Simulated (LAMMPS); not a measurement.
Impacts of Si atoms on a fresh (001) slab of Si (diamond structure) at 300 K, 7° from the normal (azimuth 22°), up to 40 at each energy; slab depth and time followed grow with the energy.

All values are model results, not measurements: classical MD, pair style tersoff/zbl, file SiC.tersoff.zbl (LAMMPS).

| energy (eV) | mean depth of stopped ions | reflected | sputter yield | vacant sites below 4 Å |
|---|---|---|---|---|
| 20 | 0.2 ± 0.2 Å | 0 of 40 | 0 atoms/ion | 0 |
| 50 | 1.9 ± 0.3 Å | 3 of 40 | 0.03 ± 0.02 atoms/ion | 0.10 ± 0.05 |
| 100 | 2.8 ± 0.3 Å | 0 of 40 | 0.05 ± 0.03 atoms/ion | 0.8 ± 0.1 |
| 200 | 4.0 ± 0.4 Å | 0 of 40 | 0.25 ± 0.09 atoms/ion | 3.0 ± 0.3 |
| 300 | 5.4 ± 0.5 Å | 0 of 40 | 0.30 ± 0.10 atoms/ion | 5.8 ± 0.3 |
| 500 | 14 ± 1 Å | 0 of 40 | 0.4 ± 0.1 atoms/ion | 10.2 ± 0.4 |
| 750 | 23 ± 2 Å | 0 of 40 | 0.7 ± 0.2 atoms/ion | 15.4 ± 0.5 |

Caution: no electronic stopping, which lengthens ranges.

Caution: at 750 eV one of the 40 ions reached the held bottom of the slab and is left out of the mean depth, so the deep tail is cut.

Caution: depths under zero lie above the old surface, the extra atoms can include the ion, and sites are counted after a short relaxation.

Caution: the (001) face starts bulk-cut, without dimer rows.

The ± values are statistical; the model's systematic error is not in them.
